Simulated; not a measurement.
# Effect of strain tensor (xx, yy, zz, yz, xz, xy) = (−0.16, +1.43, +0.85, −0.27, +0.11, −0.07) % on ScF3

Consider ScF3 in the ReO3 type structure (space group Pm-3m, No. 221; a = 4.020 Å). Axes: x, y, z lie along the cube axes.

The change: strain tensor (xx, yy, zz, yz, xz, xy) = (−0.16, +1.43, +0.85, −0.27, +0.11, −0.07) %, atoms relaxed at fixed cell.

Computed with DFT with PBEsol, PAW potentials and a 420 eV plane-wave cutoff, no spin-orbit coupling. Settings: 8×8×8 k-points, 0.05 eV Fermi–Dirac smearing.

```csv
quantity,base,changed,shift
volume per atom,16.25 Å³,16.59 Å³,+0.346 Å³
space group,Pm-3m (No. 221),P-1 (No. 2),–
shortest interatomic distance,2.010 Å,2.007 Å,-0.003 Å
energy relative to the base (free energy F),0 meV/atom,+3.6 meV/atom,+3.6 meV/atom
"pressure (mean of the normal stresses, compression positive)",-0.01 GPa,-1.91 GPa,-1.90 GPa
band gap,6.26 eV,6.11 eV,-0.159 eV
gap character,–,"indirect, R → Γ",–
smallest direct gap,6.79 eV,6.61 eV,-0.18 eV
"stress (xx, yy, zz, yz, xz, xy; compression positive)",–,"(-0.01, -3.46, -2.26, 0.11, -0.04, 0.03) GPa",–
```

Cost of the whole job for the changed cell (relaxation, final SCF and bands): roughly 60 core-seconds.

No phonon test of stability was made. The base started in R32 and relaxed to Pm-3m at this level. The final runs are not spin-polarised. k-point labels follow each cell's own Brillouin zone.
